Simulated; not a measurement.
## Response to strain in AlAs

The parent structure is AlAs in the zinc blende structure (space group F-43m, No. 216; a = 5.728 Å). Axes: x, y, z lie along the cube axes.

Strains are applied to the cell and any free atomic positions relax; under biaxial strain the out-of-plane vector relaxes too.

Calculations: PBE/PAW, no spin-orbit coupling, earlier PAW set.

```json
[
 {"variant": "base", "volume per atom": "23.49 Å³", "space group": "F-43m (No. 216)", "gap character": "indirect, Γ → X"},
 {"variant": "biaxial strain −4.90 %, plane normal [001], relaxed out of plane", "volume per atom": "22.19 Å³", "space group": "I-4m2 (No. 119)", "gap character": "indirect, Γ → X"},
 {"variant": "biaxial strain −4.02 %, plane normal [001], relaxed out of plane", "volume per atom": "22.43 Å³", "space group": "I-4m2 (No. 119)", "gap character": "indirect, Γ → X"},
 {"variant": "biaxial strain +0.38 %, plane normal [001], relaxed out of plane", "volume per atom": "(withheld)", "space group": "I-4m2 (No. 119)", "gap character": "indirect, Γ → M"},
 {"variant": "biaxial strain +1.21 %, plane normal [001], relaxed out of plane", "volume per atom": "(withheld)", "space group": "I-4m2 (No. 119)", "gap character": "indirect, Γ → M"},
 {"variant": "biaxial strain +1.66 %, plane normal [001], relaxed out of plane", "volume per atom": "(withheld)", "space group": "I-4m2 (No. 119)", "gap character": "indirect, Γ → M"},
 {"variant": "biaxial strain −4.64 %, plane normal [111], relaxed out of plane", "volume per atom": "(withheld)", "space group": "R3m (No. 160)", "gap character": "indirect, Γ → F"},
 {"variant": "isotropic strain +2.38 %", "volume per atom": "25.21 Å³", "space group": "F-43m (No. 216)", "gap character": "direct at Γ"},
 {"variant": "tensor shear ε_xz = −3.35 %", "volume per atom": "23.47 Å³", "space group": "Imm2 (No. 44)", "gap character": "indirect, Γ → X"},
 {"variant": "tensor shear ε_xz = +0.79 %", "volume per atom": "23.49 Å³", "space group": "Imm2 (No. 44)", "gap character": "indirect, Γ → X"}
]
```

Task: What belongs in the blanks?

Result: 
- biaxial strain +0.38 %, plane normal [001], relaxed out of plane, volume per atom: 23.59 Å³
- biaxial strain +1.21 %, plane normal [001], relaxed out of plane, volume per atom: 23.79 Å³
- biaxial strain +1.66 %, plane normal [001], relaxed out of plane, volume per atom: 23.89 Å³
- biaxial strain −4.64 %, plane normal [111], relaxed out of plane, volume per atom: 21.89 Å³

Gaps are Kohn–Sham eigenvalue differences; semilocal functionals usually give less than the measured gap. No phonon test of stability was made. k-point labels follow each cell's own Brillouin zone.
